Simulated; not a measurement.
Model: beta-cristobalite SiO2(111) with single silanols, 2x2 cell, lowest Si atoms H-capped and held; cell 10.3 x 10.3 Å at 60°; in-plane lattice constant set by hand; about 7 Å thick over the host's atoms, 24 atoms held. Method: PBE-D3(BJ) (plane waves to 420 eV, PAW). k mesh 1 x 1 x 1. The slab states were run without spin polarisation. A thicker slab, a larger cell or a denser mesh can move such energies by a tenth of an eV or more. No zero-point or entropy terms are included. Each state was relaxed from one prepared geometry.

End state of this step: H2O attacks the fragment of Si2Cl6 (twice exchanged) and HCl forms. Atoms near the product:

```
atom     x (Å)   y (Å)   z (Å)
------  ------  ------  ------
O(28)   11.427   5.078   7.342
O(50)    8.147   3.383   8.839
O(52)   12.898   3.859   9.195
H(53)   12.820   4.546   9.893
O(54)   10.271   8.514   9.211
Si(a0)   9.101   2.302   9.669
Si(a1)   7.790   1.808  11.548
Cl(a2)   7.981  -0.138  12.149
Cl(a3)   8.296   3.065  13.086
Cl(a4)   5.785   2.163  11.128
Cl(a7)  11.485   5.678  11.404
O(c0)   10.439   3.101  10.194
H(c1)   10.798   4.612  11.023
H(c2)   11.305   3.061   9.721
```

What energy does it take to move HCl into the gas, one a cell, with the surface relaxed behind it, and what are its closest contacts before it leaves?

0.43 eV. Its closest contacts to the rest of the cell: H(c1)...O(c0) 1.76 Å, H(c1)...H(c2) 2.09 Å, Cl(a7)...H(53) 2.31 Å.

The cristobalite slab is an idealised model of a hydroxylated silica surface, not a relaxed bulk phase.
